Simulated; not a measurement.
## Smallest direct gap on the k points sampled of Ca2BeN2 (model structure, started from the Ca2ZnN2 type, I4/mmm, No. 139, 5 atoms in the cell) at several levels of theory

No measured value is used here.

Problem. Put these levels in order of the smallest direct gap on the k points sampled that they give for Ca2BeN2 (model structure, started from the Ca2ZnN2 type, I4/mmm, No. 139, 5 atoms in the cell), smallest first: HSE06, PBE0, PBEsol, dielectric-dependent PBEsol hybrid, r²SCAN.

Solution. PBEsol (1.08 eV), r²SCAN (1.53 eV), HSE06 (2.10 eV), dielectric-dependent PBEsol hybrid (2.22 eV), PBE0 (2.79 eV)

At these levels the smallest gap is indirect and lower: r²SCAN 1.47, PBE0 2.70, dielectric-dependent PBEsol hybrid 2.15, PBEsol 1.02, HSE06 2.02 eV. Computed values are for a static lattice.  The dielectric-dependent PBEsol hybrid took an exact-exchange fraction of 0.176 (1/ε∞ as computed). Values are at the PBEsol cell. Cutoffs and k meshes differ between the levels. The program's density-functional and Hartree–Fock values are scalar-relativistic unless marked +SOC, with PAW data made under PBE.

A model structure was made by putting elements into a prototype or built by hand; it is no filed structure, need not be a known phase, and can be a saddle point held by its symmetry.
